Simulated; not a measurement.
## AlNi: ↑↓ start, q = (1/2, 1/2, 1/2), 4 atoms

Consider AlNi in the CsCl type structure (space group Pm-3m, No. 221; a = 2.8631 Å; non-magnetic).

One thing is altered: the moments start antiparallel in the pattern ↑↓ in a 4-atom cell (cell doubled with q = (1/2, 1/2, 1/2) in the reciprocal basis of the base), and the cell is relaxed again.

Level of theory: r2SCAN, scalar-relativistic without spin-orbit coupling. k-mesh 16×16×16 (Γ-centred); smearing 0.05 eV (Fermi–Dirac).

* **Volume per atom**: 11.73 Å³ (base 11.74 Å³)
* **Lattice parameter a**: 2.863 Å (base 2.863 Å)
* **Shortest interatomic distance**: 2.479 Å (base 2.480 Å)
* **Energy relative to the base (σ→0)**: 0.00 eV/atom
* **Band gap**: zero (base zero)

Final structure:

```
AlNi
1.0
    2.86299     0.00000     0.00000
    0.00000     2.86299     0.00000
    0.00000     0.00000     2.86299
Al Ni
1 1
Cartesian
  1.43150   1.43150   1.43150
  0.00000   0.00000   0.00000
```

Whether these cells are dynamically stable was not tested. The starting moments died away in both the ↑↓ run and the base, so both end in the same non-magnetic 2-atom cell, and the final runs are not spin-polarised. The small differences in volume and distance are relaxation noise, not an effect of magnetic order. Another magnetic solution may exist.
